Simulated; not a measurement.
We consider cubic perovskite BaHfO₃, described by LDA (plane waves, PAW).

Numerical settings: plane-wave cutoff 520 eV, 6×6×6 k mesh, scalar-relativistic PAW data made under PBE.

Computed at the level's own relaxed cell.

Elastic tensor (GPa, Voigt notation, ions relaxed):

```
  372.5    87.7    87.7     0.0     0.0     0.0
   87.7   372.5    87.7     0.0     0.0     0.0
   87.7    87.7   372.5     0.0     0.0     0.0
    0.0     0.0     0.0    95.9     0.0     0.0
    0.0     0.0     0.0     0.0    95.9     0.0
    0.0     0.0     0.0     0.0     0.0    95.9
```

Worked from these constants: the tetragonal shear constant is C′ = (C11 − C12)/2 = 142.4 GPa against C44 = 95.9 GPa, so the C44 shear is the softer. The Zener ratio C44/C′ is 0.67 (1 for an isotropic solid), and the Cauchy pressure C12 − C44 is -8.2 GPa. With C11 + 2C12 = 547.9 GPa all three Born conditions hold; they don't test modes at the zone boundary.

Note: the relaxation could not lower the start's symmetry, so the cell can be a saddle point above a distorted one.

Spin–orbit coupling is not included.
